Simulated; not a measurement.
An input (PBE, PAW, cutoff 420 eV, no SOC):

Input:
```yaml
crystal:
  lattice:
    - [3.0969537122, 0, 0]
    - [0, 4.3797539418, 0]
    - [0, 0, 15]
  atoms:
    - { symbol: C, position: [0.75, 0.5, 0.5] }
    - { symbol: Si, position: [0.25, 0.25, 0.5] }
basis: { ecutwfc: 420, ecutrho_ratio: 4, xc_grid: 2, fft_grid_basis: typed }
kpoints: { mp_grid: { grid: [11, 8, 1] } }
hamiltonian:
  xc: pbe
  dispersion: none
  pseudopotentials: { kind: paw }
scf: { occupations: { method: fermi_dirac, width: 0.05 }, convergence: { dr2_threshold: 0.0000000002 } }
relax: { f_tol: 0.01, max_steps: 50 }
output: { forces: true, stress: true }
checkpoint: { write: state.ck, write_every: 1000 }
```

### Question
Which symmetry and how many k-points will the program report, and about how many plane waves at Γ?

### Answer
Space group Pmm2 (ITA 25) with 4 operations, k-points 30 of 88, and 3971 plane waves at Γ.

No phonon test of stability was made. The final runs are not spin-polarised. The cell was made from SiC in the zinc blende structure (space group F-43m, No. 216) by this change: a free-standing slab of 1 layer (2 atoms, 2 a layer) is cut normal to [110], with 15 Å of vacuum and the in-plane cell held at bulk.
